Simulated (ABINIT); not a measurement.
ABINIT run on AgCl (Fm-3m, 2 atoms in the cell): self-consistent single point.

Computed with LDA (PW92), norm-conserving pseudopotentials (PseudoDojo nc-sr-04 LDA standard) (plane waves; ABINIT).

```yaml
crystal:
  lattice:
    - [0.00000, 2.77266, 2.77266]
    - [2.77266, 0.00000, 2.77266]
    - [2.77266, 2.77266, 0.00000]
  atoms:
    - { symbol: Ag, position: [0.00000, 0.00000, 0.00000] }
    - { symbol: Cl, position: [0.50000, 0.50000, 0.50000] }
```

Reference input (self-consistent single point, DFT, PBEsol, plane waves, norm-conserving pseudopotentials (PseudoDojo nc-sr-04 PBEsol standard)): pseudos = [Ag.upf, Cl.upf]; ecut = 41 Ha; occopt = 1; ngkpt = 10 10 10; nshiftk = 1; shiftk = 0 0 0; potentials = PseudoDojo nc-sr-04 PBEsol standard; nband = 16; kptopt = 1; nstep = 50; toldfe = 1e-09 Ha. This run's input differs from it in these lines:

```diff
@@ -1,2 +1,2 @@
-# AgCl, PseudoDojo nc-sr-04 PBEsol standard
+# AgCl, PseudoDojo nc-sr-04 LDA standard
 pp_dirpath "./"
@@ -15,3 +15,3 @@
          0.5000000000    0.5000000000    0.5000000000
-ecut 41
+ecut 43
 occopt 1
```

Its files differ too (potentials: PseudoDojo nc-sr-04 PBEsol standard → PseudoDojo nc-sr-04 LDA standard).

The program printed (abridged):

```
--- !BeginCycle
solver: {iscf: 7, nstep: 50, nline: 4, wfoptalg: 0, }
tolerances: {toldfe: 1.00E-09, }
...

     iter   Etot(hartree)      deltaE(h)  residm     vres2
 ETOT  1  -171.04009959928    -1.710E+02 2.511E-01 4.730E+02
 ETOT  2  -171.32830000807    -2.882E-01 1.278E-02 6.510E+02
 ETOT  3  -171.40731048279    -7.901E-02 2.655E-03 2.732E+01
 ETOT  4  -171.40899748692    -1.687E-03 3.534E-03 8.559E+00
 ETOT  5  -171.40983084280    -8.334E-04 1.490E-03 9.363E-01
 ETOT  6  -171.40991969859    -8.886E-05 1.264E-03 5.457E-02
 ETOT  7  -171.40992556923    -5.871E-06 2.717E-04 1.106E-04
 ETOT  8  -171.40992558502    -1.579E-08 4.393E-04 1.017E-07
 ETOT  9  -171.40992558505    -2.601E-11 1.115E-04 1.923E-07
 ETOT 10  -171.40992558508    -3.513E-11 1.439E-04 5.543E-09
 At SCF step   10, etot is converged :
  for the second time, diff in etot=  3.513E-11 < toldfe=  1.000E-09

 Cartesian components of stress tensor (hartree/bohr^3)
  sigma(1 1)=  1.89282370E-04  sigma(3 2)=  0.00000000E+00
  sigma(2 2)=  1.89282370E-04  sigma(3 1)=  0.00000000E+00
  sigma(3 3)=  1.89282370E-04  sigma(2 1)=  0.00000000E+00

 ----iterations are completed or convergence reached----

 reduced coordinates (array xred) for    2 atoms
       0.000000000000      0.000000000000      0.000000000000
       0.500000000000      0.500000000000      0.500000000000
 cartesian forces (eV/Angstrom) at end:
    1     -0.00000000000000    -0.00000000000000    -0.00000000000000
    2     -0.00000000000000    -0.00000000000000    -0.00000000000000
 frms,max,avg= 0.0000000E+00 0.0000000E+00   0.000E+00  0.000E+00  0.000E+00 e/A
   [... lines left out ...]
 Fermi (or HOMO) energy (hartree) =   0.16079   Average Vxc (hartree)=  -0.39489
 Fermi (or HOMO) energy (eV) =   4.37537   Average Vxc (eV)= -10.74558
   [... lines left out ...]
total_energy        : -1.71409925585084E+02
total_energy_eV     : -4.66430128250976E+03
band_energy         : -1.67527011771295E+01
...

-Cartesian components of stress tensor (GPa)         [Pressure= -5.5689E+00 GPa]
- sigma(1 1)=  5.56887866E+00  sigma(3 2)=  0.00000000E+00
- sigma(2 2)=  5.56887866E+00  sigma(3 1)=  0.00000000E+00
- sigma(3 3)=  5.56887866E+00  sigma(2 1)=  0.00000000E+00

 Calculation completed.
```

The run converged in 10 iterations. Against the reference run the pressure goes from -2.70 to -5.57 GPa and the gap on the mesh goes from 0.734 to 0.615 eV.

The starting cell comes from a database of computed structures (which also holds hypothetical and non-ambient phases and stackings), without a prior relaxation at this level. With a pressure of about -6 GPa the cell is away from its equilibrium volume at this level.

Cost on one core of a shared machine: roughly 70 s.
